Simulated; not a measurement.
The parent structure is CdTe in the rock salt structure (space group Fm-3m, No. 225; a = 6.024 Å; a model cell; relaxed with 0.1 eV smearing). Axes: x, y, z lie along the cube axes.

The values are results of PBE-D3(BJ) (PAW, no spin-orbit coupling), not measurements.

One thing is altered: tensile biaxial strain of 4.42 % in the plane normal to [001], as in epitaxy on a mismatched substrate; the out-of-plane cell vector and the atoms relax.

**Question.** What happens to the out-of-plane strain and energy relative to the base?

**Answer.** The out-of-plane strain amounts to -2.17 %; the energy rises by 32 meV/atom.

No phonon test of stability was made. The base started in Pnma and relaxed to Fm-3m at this level. The final runs are not spin-polarised. This is not the structure that CdTe has at room temperature and ambient pressure.
